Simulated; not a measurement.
**Band edges of CsSnI$_{3}$ (Pm-3m) under hydrostatic pressure**

Cell and atoms are relaxed with PBEsol to each stress (compression positive); bands and masses by PBEsol with spin-orbit coupling, rigid bands (plane waves, PAW).

```yaml
crystal:
  lattice:
    - [6.13481, 0.00000, 0.00000]
    - [0.00000, 6.13481, 0.00000]
    - [0.00000, 0.00000, 6.13481]
  atoms:
    - { symbol: Cs, position: [0.50000, 0.50000, 0.50000] }
    - { symbol: Sn, position: [0.00000, 0.00000, 0.00000] }
    - { symbol: I, position: [0.50000, 0.00000, 0.00000] }
    - { symbol: I, position: [0.00000, 0.50000, 0.00000] }
    - { symbol: I, position: [0.00000, 0.00000, 0.50000] }
```

```csv
stress (GPa),ln(V/V₀) (%),gap (eV),mean mₑ*
-2.00,16.09,0.322,0.120
0,0,0.223,0.24
2.00,-8.92,0.309,0.21
5.00,-18.00,0.336,0.28
```

 Masses are conductivity masses at 300 K in electron masses, harmonic means over x, y and z.

Task: Estimate the bulk modulus from the two loads next to zero.

Result: B ≈ −Δp/Δln V = 4.00 GPa/25.01 % = 16.0 GPa (PBEsol), a mean over this interval.

Task: May a pressure slope of the gap be drawn between -2.00 GPa and zero load?

Result: No. The table gives the gap's size only, not the order of the bands. At -2.00 GPa the order is the normal one; at zero load and under compression PBEsol with spin-orbit coupling has the band edges inverted. In between, the gap closes and reopens, so the difference of the two gaps over the load is no deformation potential.

Masses are those of dilute carriers in rigid bands with one relaxation time, without polarons. Third decimals of gaps are kept for the arithmetic. Every relaxation keeps the starting phase (space group Pm-3m under this load), so a transition, a distortion that breaks the symmetry or fracture can't show. The smearing differs between some rows.

CsSnI3 (Pm-3m): a high-temperature phase held by its symmetry.
